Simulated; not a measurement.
Phonon-limited transport in Ni$_{3}$Si (Pm-3m)

Data:

```
CELL_PARAMETERS angstrom
      3.46079     0.00000     0.00000
      0.00000     3.46079     0.00000
      0.00000     0.00000     3.46079
ATOMIC_POSITIONS crystal
  Si 0.00000 0.00000 0.00000
  Ni 0.00000 0.50000 0.50000
  Ni 0.50000 0.00000 0.50000
  Ni 0.50000 0.50000 0.00000
```

Level of theory: PBEsol, DFPT electron-phonon coupling, linearised Boltzmann equation (plane waves, PAW, scalar-relativistic). Cell: relaxed with this functional, without spin-orbit coupling.

| Item | Result |
|---|---|
| resistivity at 300 K | 35 μΩ·cm |
| density of states at the Fermi level | 1.13 states/(eV·spin·cell) |

A metal at this level (no band gap). Only scattering by harmonic phonons is included (no impurities, grain boundaries, electron-electron scattering or thermal expansion). Spin-orbit coupling is left out. The run warned that the eigensolver left some states short of its tolerance. Halving the electron mesh (24x24x24) moves the resistivity by up to 8 % at 300 K. Smearing 0.20 eV; phonons on a 4x4x4 q mesh, which this run doesn't test and which matters most at low temperature.

Computed structure with no diffraction record at hand here (it may be known, metastable or hypothetical): Ni3Si (Pm-3m). Treated as nonmagnetic (a ferromagnetic start lost its moment, other orders weren't tried): Ni3Si (Pm-3m).
